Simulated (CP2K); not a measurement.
Short convergence ladders for a (111) slab of K2Se (cut from a parent of space group no. 225; 6 atoms in the cell)

```
K2Se
1.0
    5.45198     0.00000     0.00000
    2.72599     4.72156     0.00000
    0.00000     0.00000    20.67728
K Se
4 2
Direct
  0.00000   0.00000   0.33854
  0.66667   0.66667   0.44618
  0.33333   0.33333   0.55382
  0.00000   0.00000   0.66146
  0.33333   0.33333   0.39236
  0.66667   0.66667   0.60764
```

Base method: CP2K with PBEsol, GPW, DZVP-MOLOPT-SR-GTH basis, GTH-PBE potentials (GTH_POTENTIALS).

Base settings: CUTOFF = 500 Ry; REL_CUTOFF = 60 Ry; SMEAR/METHOD = FERMI_DIRAC; ELECTRONIC_TEMPERATURE = 116.05 K; KPOINTS/SCHEME = MONKHORST-PACK 3 3 1; XC_FUNCTIONAL = PBE:PBESOL; K/BASIS_SET = DZVP-MOLOPT-SR-GTH; K/POTENTIAL = GTH-PBE-q9; Se/BASIS_SET = DZVP-MOLOPT-SR-GTH; Se/POTENTIAL = GTH-PBE-q6.

Core times come from one kind of shared machine, to one figure; runs under 30 s give none.

**The vacuum**

The mesh stays at the base's, so the ladder's end is converged at best in this setting alone.

Only quantities that move along the ladder and can be compared are tabulated; forces are left out, as grid noise moves with the cell.

| vacuum between outermost atoms (Å) | free energy less the last step's (meV/atom) | gap on the mesh (eV) | core time / last (rough) |
|---|---|---|---|
| 3.0 | 51.03 | 1.739 | 0.3 |
| 5.0 | 2.49 | 1.625 | 0.7 |
| 7.0 | 0.08 | 1.771 | 0.5 |
| 10.0 | 0.03 | 1.935 | 0.5 |
| 14.0 | 0.00 | 1.960 | 0.8 |
| 30.0 | 0.00 | 1.960 | 1 |

Smallest vacuum between outermost atoms (Å) that holds the free energy within 2 meV/atom of the last step, with all finer ones: 7.0; the step before is off by 2.5 meV/atom.

Smallest vacuum between outermost atoms (Å) that holds the gap on the mesh within 0.05 eV of the last step, with all finer ones: 10.0; the step before is off by 0.19 eV.

**The k-point mesh**

Moved along: GAMMA_CENTERED.

Only quantities that move along the ladder and can be compared are tabulated.

| KPOINTS/SCHEME | free energy less the last step's (meV/atom) | largest difference of a force vector from the last step's (eV/Å) |
|---|---|---|
| MONKHORST-PACK 2 2 1 | 21.87 | 0.021 |
| MONKHORST-PACK 3 3 1 | 1.20 | 0.004 |
| MONKHORST-PACK 5 5 1 | 0.02 | 0.000 |
| MONKHORST-PACK 7 7 1 | 0.00 | 0.000 |
| MONKHORST-PACK 10 10 1 | 0.00 | 0.000 |
| MONKHORST-PACK 13 13 1 | 0.00 | 0.000 |

Coarsest KPOINTS/SCHEME that holds the forces within 0.01 eV/Å of the last step, with all finer ones: MONKHORST-PACK 3 3 1; the step before is off by 0.021 eV/Å.

Coarsest KPOINTS/SCHEME that holds the free energy within 2 meV/atom of the last step, with all finer ones: MONKHORST-PACK 3 3 1; the step before is off by 22 meV/atom.

**The depth of the slab**

On a (111) slab of K2Se (cut from a parent of space group no. 225; 3 atoms in the cell), and deeper slabs.

The mesh stays at the base's, so the ladder's end is converged at best in this setting alone.

Only quantities that move along the ladder and can be compared are tabulated; forces are left out, as grid noise moves with the cell.

| atoms | gap on the mesh (eV) | core time / last (rough) |
|---|---|---|
| 3 | 1.864 | 0.2 |
| 6 | 1.960 | 0.6 |
| 9 | 1.980 | 1 |
| 12 | 1.992 | 1 |
| 15 | 2.003 | 1 |

Smallest size that holds the gap on the mesh within 0.05 eV of the last step, with all finer ones: 6; the step before is off by 0.14 eV.

On the base run: the starting cell comes from a database of computed structures (which also holds hypothetical and non-ambient phases and stackings), without a prior relaxation at this level. The slab is cut from that crystal, and its faces are unrelaxed. Its lattice was rescaled by up to half a per cent. Spin polarisation is off, though cut faces can carry moments; a gap of a slab can lie between surface states. Values carry the incompleteness of an atom-centred basis. The potentials were made for another functional than the one used.

Left out of this page: 1 run of the series outside the window shown, repeating another row's setting, or not comparable.
